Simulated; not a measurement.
Data:

```xyz
8
Lattice="-3.0465 3.0238 5.7442 3.0465 -3.0238 5.7442 3.0465 3.0238 -5.7442" Properties=species:S:1:pos:R:3 pbc="T T T"
Cd     0.0000     0.0000     0.0034
Cd     0.0000     3.0238     2.8687
Ge     0.0000     0.0000     5.7424
Ge     3.0465     0.0000     2.8739
As     1.3565     1.5119     7.1802
As     1.5233    -1.3517     4.3081
As     1.6900     1.5119     1.4360
As     1.5233     4.3755    -1.4360
```

No spin polarisation.

All numbers come from plane-wave PAW DFT at the PBE level (unnamed code 420 eV), spin-orbit coupling left out. Γ-centred 8×8×8 mesh, Fermi–Dirac width 0.05 eV.

Q: Predict the pressure and space group.

A: The pressure (mean of the normal stresses, compression positive) comes out as -0.40 GPa and the space group is I2_12_12_1 (No. 24).

The cells carry an imposed strain or load. Whether these cells are dynamically stable was not tested. The cell was made from CdGeAs2 in the chalcopyrite structure (space group I-42d, No. 122) by this change: uniaxial strain ε_xx = +0.75 %.
